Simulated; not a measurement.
## ZnS: energy against volume

ZnS (zinc blende, F-43m, 19.213 Å³/atom at rest, cube axes along x, y and z) under an equal strain ε along all three axes. PBEsol in a plane-wave DFT program (PAW, default set), 420 eV, 11×11×11 Γ-centred mesh, Fermi-Dirac smearing 0.05 eV; ions are relaxed within the symmetry of each cell.

Here V stands for volume and E for E less E0.

| volume (Å³/atom) | E less E0 (meV/atom) | pressure (GPa) |
|---|---|---|
| 18.083 | 18.21 | 5.46 |
| 18.361 | 10.05 | 3.95 |
| 18.642 | 4.38 | 2.54 |
| 18.926 | 1.07 | 1.22 |
| 19.213 | 0.00 | -0.01 |
| 19.502 | 1.07 | -1.15 |
| 19.795 | 4.15 | -2.21 |
| 20.090 | 9.15 | -3.20 |
| 20.389 | 15.97 | -4.11 |
| 20.994 | ? | ? |

The 9 complete rows are fitted with the third-order Birch-Murnaghan form, a cubic in V^(-2/3), E against V. With u = V^(-2/3) - 0.139, the rows have u = 0.006151, 0.004682, 0.003235, 0.001808, 0.000402, -0.000978, -0.002344, -0.003685, -0.005011. Least squares gives E = 0.099 - 455.2·u + 546404·u² + 1023654·u³. Residuals (row less fit): 0.000, -0.001, 0.001, 0.002, -0.004, 0.004, -0.005, 0.005, -0.001; standard error 0.004 (degrees of freedom: 5). Its minimum lies at u = 0.000416, so V0 = (0.139416)^(-3/2) = 19.21. There d²E/du² = 1095000 and d³E/du³ = 6142000, so B0 = (4/9) × 19.21^(-7/3) × 1095000 × 0.160218 = 78.9 GPa (the last factor turns the table's units into GPa).

### Question
Estimate the missing E (V = 20.994); what did the run itself give?

### Answer
u = -0.007598, so E = 0.099 - 455.2 × (-0.007598) + 546404 × (-0.007598)² + 1023654 × (-0.007598)³ = 34.652 meV/atom. The calculation gives 34.69 meV/atom, 0.038 meV/atom above the prediction (0.1 % of the range of E in the table). The row lies outside the fitted rows, so this is an extrapolation. The fitted rows scatter only by rounding.

Other structures, which can take over under pressure, weren't tried. Rows are the converged runs of the series near zero and its far end; series whose fitted rows scatter by over a few per cent of the range, as at a crossing or softening among them, aren't shown in this form.
